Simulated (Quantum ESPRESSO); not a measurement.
**Convergence test for MgCo4O8 (Cm, 13 atoms in the cell)**

```cif
data_Co4MgO8
_chemical_formula_sum 'Mg1 Co4 O8'
_space_group_name_H-M_alt 'P 1'
_space_group_IT_number 1
_cell_length_a 5.70364
_cell_length_b 5.70364
_cell_length_c 5.80944
_cell_angle_alpha 119.328
_cell_angle_beta 119.328
_cell_angle_gamma 59.987
loop_
_space_group_symop_operation_xyz
  'x, y, z'
loop_
_atom_site_label
_atom_site_type_symbol
_atom_site_fract_x
_atom_site_fract_y
_atom_site_fract_z
_atom_site_occupancy
Mg1 Mg 0.87903 0.87903 0.63528 1
Co1 Co 0.99801 0.50147 0.00007 1
Co2 Co 0.50147 0.99801 0.00007 1
Co3 Co 0.50149 0.50149 0.00024 1
Co4 Co 0.12184 0.12184 0.36526 1
O1 O 0.73891 0.73891 0.21630 1
O2 O 0.75290 0.75290 0.80005 1
O3 O 0.75260 0.29598 0.79982 1
O4 O 0.29598 0.75260 0.79982 1
O5 O 0.71238 0.24518 0.20253 1
O6 O 0.24518 0.71238 0.20253 1
O7 O 0.24504 0.24504 0.20210 1
O8 O 0.26111 0.26111 0.78189 1
```
Moments meant for the start (each program seeds them in its own way; μB, in the order of the atoms Mg Co Co Co Co O O O O O O O O): 0.0 3.0 3.0 3.0 3.0 0.0 0.0 0.0 0.0 0.0 0.0 0.0 0.0.

Method of the run: LDA (PZ)+U, GBRV 1.5 ultrasoft (LDA) pseudopotentials (plane waves; Quantum ESPRESSO).

The starting cell comes from a database of computed structures (which also holds hypothetical and non-ambient phases and stackings), without a prior relaxation at this level. The magnetic order is the one reached from the typed start; others were not searched systematically. With U or open f shells several self-consistent states can exist. In the base run, with a pressure of about -14 GPa the cell is away from its equilibrium volume at this level.

Held fixed: occupations = smearing; smearing = cold; degauss = 0.0036749 Ry; nspin = 2; potentials = {Mg: mg_lda_v1.4.uspp.F.UPF, Co: co_lda_v1.2.uspp.F.UPF, O: o_lda_v1.2.uspp.F.UPF}; K_POINTS = automatic 3 3 3 0 0 0; HUBBARD = atomic; U Co-3d 3.32 eV; conv_thr = 1e-10 Ry; mixing_beta = 0.3. Moved along with it: ecutrho.

ΔF is the free energy per atom less that of the last row (57 Ry).

The series runs over ecutwfc = 20 Ry; 25 Ry; 30 Ry; 35 Ry; 40 Ry; 45 Ry; 50 Ry; 57 Ry.

From which setting on does the energy stay within 5 meV/atom of the last one?

From ecutwfc = 50 Ry on; the one before it is off by 8.4 meV/atom. Only the last setting checks this, so the series should go further.

```csv
ecutwfc,ΔF (meV/atom),pressure (GPa),largest force (eV/Å),gap on the mesh (eV),size of the net moment (μB/atom),plane waves,iterations
20 Ry,10317.0,-685.64,3.367,–,0.46,1393,37
25 Ry,2107.3,-197.78,1.039,0.226,0.46,1943,43
30 Ry,335.5,-54.72,0.583,0.208,0.46,2542,41
35 Ry,36.5,-19.48,0.682,0.208,0.46,3190,40
40 Ry,9.4,-13.79,0.682,0.209,0.46,3900,44
45 Ry,8.4,-13.86,0.684,0.209,0.46,4665,48
50 Ry,4.5,-14.13,0.684,0.209,0.46,5450,46
57 Ry,0.00,-13.88,0.687,0.209,0.46,6635,49
```

Gaps are taken between levels on the mesh.
